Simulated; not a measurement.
WS2, response to strain

Start from WS2 in the 2H-MoS2 type structure (space group P6_3/mmc, No. 194; a = 3.115 Å, c = 11.773 Å; layered, stacked along the Cartesian z axis). Axes: x lies along a and z along c of the hexagonal cell.

Strains are applied to the cell and any free atomic positions relax; under stress the whole cell relaxes.

Levels (PAW, earlier PAW set): PBEsol-D3(BJ) (420 eV, no SOC); r2SCAN (500 eV, without spin-orbit coupling); HSE06 (420 eV, no spin-orbit coupling); PBEsol+SOC (420 eV, spin-orbit coupling included).

Band gaps by level, all at the geometries relaxed with PBEsol-D3(BJ):

```json
[
 {"case": "base", "PBEsol-D3(BJ)": "0.66 eV", "r2SCAN": "0.81 eV", "HSE06": "1.19 eV", "PBEsol+SOC": "0.62 eV"},
 {"case": "uniaxial strain ε_yy = +0.93 %", "PBEsol-D3(BJ)": "0.66 eV", "r2SCAN": "0.81 eV", "HSE06": "1.20 eV", "PBEsol+SOC": "0.62 eV"},
 {"case": "uniaxial stress, 8 GPa tension along x", "PBEsol-D3(BJ)": "0.66 eV", "r2SCAN": "0.81 eV", "HSE06": "1.20 eV", "PBEsol+SOC": "0.62 eV"},
 {"case": "strain tensor (xx, yy, zz, yz, xz, xy) = (−1.23, −0.21, +0.67, +0.41, −0.79, +1.04) %", "PBEsol-D3(BJ)": "0.69 eV", "r2SCAN": "___", "HSE06": "___", "PBEsol+SOC": "___"}
]
```

Problem. Some entries are withheld; estimate them.

Solution. 
- strain tensor (xx, yy, zz, yz, xz, xy) = (−1.23, −0.21, +0.67, +0.41, −0.79, +1.04) %, r2SCAN: 0.85 eV
- strain tensor (xx, yy, zz, yz, xz, xy) = (−1.23, −0.21, +0.67, +0.41, −0.79, +1.04) %, HSE06: 1.24 eV
- strain tensor (xx, yy, zz, yz, xz, xy) = (−1.23, −0.21, +0.67, +0.41, −0.79, +1.04) %, PBEsol+SOC: 0.65 eV

Single points use the geometry relaxed with PBEsol-D3(BJ). HSE06 gaps are upper bounds (no full band path). So are the other levels' gaps under the 8 GPa stress and the general strain tensor, where the conduction band minimum lies off the band path and was read from a k-mesh point. The small gap changes between cases may therefore come from k-point sampling and don't show a response to strain; the offsets between levels are much less affected. Differences between runs with and without spin-orbit coupling are approximate. With W present, leaving out spin-orbit coupling can change the band edges. Stability under load was not tested beyond the relaxation.
